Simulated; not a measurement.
Starting structure for a constructed model of the (111)A surface of zinc-blende BP, B-terminated, 2x2 B adatom at T1 (bottom of the slab: 3 H on 4 bottom sites).

```yaml
crystal:
  lattice:
    - [6.43241, 0.00000, 0.00000]
    - [-3.21621, 5.57063, 0.00000]
    - [0.00000, 0.00000, 30.50000]
  atoms:
    - { symbol: P, position: [0.00000, 0.00000, 0.31147] }
    - { symbol: P, position: [0.50000, 0.00000, 0.31147] }
    - { symbol: P, position: [0.00000, 0.50000, 0.31147] }
    - { symbol: P, position: [0.50000, 0.50000, 0.31147] }
    - { symbol: B, position: [0.33333, 0.16667, 0.33299] }
    - { symbol: B, position: [0.83333, 0.16667, 0.33299] }
    - { symbol: B, position: [0.33333, 0.66667, 0.33299] }
    - { symbol: B, position: [0.83333, 0.66667, 0.33299] }
    - { symbol: P, position: [0.33333, 0.16667, 0.39756] }
    - { symbol: P, position: [0.83333, 0.16667, 0.39756] }
    - { symbol: P, position: [0.33333, 0.66667, 0.39756] }
    - { symbol: P, position: [0.83333, 0.66667, 0.39756] }
    - { symbol: B, position: [0.16667, 0.33333, 0.41909] }
    - { symbol: B, position: [0.66667, 0.33333, 0.41909] }
    - { symbol: B, position: [0.16667, 0.83333, 0.41909] }
    - { symbol: B, position: [0.66667, 0.83333, 0.41909] }
    - { symbol: P, position: [0.16667, 0.33333, 0.48366] }
    - { symbol: P, position: [0.66667, 0.33333, 0.48366] }
    - { symbol: P, position: [0.16667, 0.83333, 0.48366] }
    - { symbol: P, position: [0.66667, 0.83333, 0.48366] }
    - { symbol: B, position: [0.00000, 0.00000, 0.50519] }
    - { symbol: B, position: [0.50000, 0.00000, 0.50519] }
    - { symbol: B, position: [0.00000, 0.50000, 0.50519] }
    - { symbol: B, position: [0.50000, 0.50000, 0.50519] }
    - { symbol: P, position: [0.00000, 0.00000, 0.56976] }
    - { symbol: P, position: [0.50000, 0.00000, 0.56976] }
    - { symbol: P, position: [0.00000, 0.50000, 0.56976] }
    - { symbol: P, position: [0.50000, 0.50000, 0.56976] }
    - { symbol: B, position: [0.33333, 0.16667, 0.59129] }
    - { symbol: B, position: [0.83333, 0.16667, 0.59129] }
    - { symbol: B, position: [0.33333, 0.66667, 0.59129] }
    - { symbol: B, position: [0.83333, 0.66667, 0.59129] }
    - { symbol: P, position: [0.33333, 0.16667, 0.65586] }
    - { symbol: P, position: [0.83333, 0.16667, 0.65586] }
    - { symbol: P, position: [0.33333, 0.66667, 0.65586] }
    - { symbol: P, position: [0.83333, 0.66667, 0.65586] }
    - { symbol: B, position: [0.16667, 0.33333, 0.67739] }
    - { symbol: B, position: [0.66667, 0.33333, 0.67739] }
    - { symbol: B, position: [0.16667, 0.83333, 0.67739] }
    - { symbol: B, position: [0.66667, 0.83333, 0.67739] }
    - { symbol: H, position: [0.00000, 0.00000, 0.26425] }
    - { symbol: H, position: [0.50000, 0.00000, 0.26425] }
    - { symbol: H, position: [0.00000, 0.50000, 0.26425] }
    - { symbol: B, position: [0.16667, 0.33333, 0.73575] }
```

The numbers are results of PBE (plane waves to 420 eV, PAW), not measurements.

Model: 44-atom slab, 14.4 Å thick at the start with caps and adatoms, 4x4x1 mesh, Fermi-Dirac 0.025 eV, dipole correction, 8 atoms held, the rest relaxed; start symmetry kept, larger cells not searched; no spin (no spin-polarised run to compare, though such a face may carry moments), no spin-orbit, no U. Held atoms (counted from 1): 9, 10, 11, 12, 13, 14, 15, 16.

Task: Which atoms move most when this structure relaxes, how far, and what energy is gained?

Result: the energy falls by 1.35 eV. In PBE it lies 0.72 eV a 1x1 cell over the lowest computed structure of the same composition (2x2 B adatom at T4). Moves over a fifth of the largest (Å, atoms counted from 1):

```csv
atom,Δx,Δy,Δz
B38,0.00,0.00,-0.27
B39,0.00,0.00,-0.27
B40,0.00,0.00,-0.27
P4,0.00,0.00,-0.16
B44,0.00,0.00,-0.15
H41,0.00,0.00,0.09
H43,0.00,0.00,0.09
H42,0.00,0.00,0.08
P1,0.01,-0.01,0.07
P2,-0.01,-0.01,0.07
P3,0.00,0.02,0.07
P36,0.00,0.00,0.06
```

Path of the relaxation:

```
step  E − E_final (eV)
----  ----------------
1                1.349
2                0.248
3                0.023
5                0.002
6                0.000
7                0.000
```
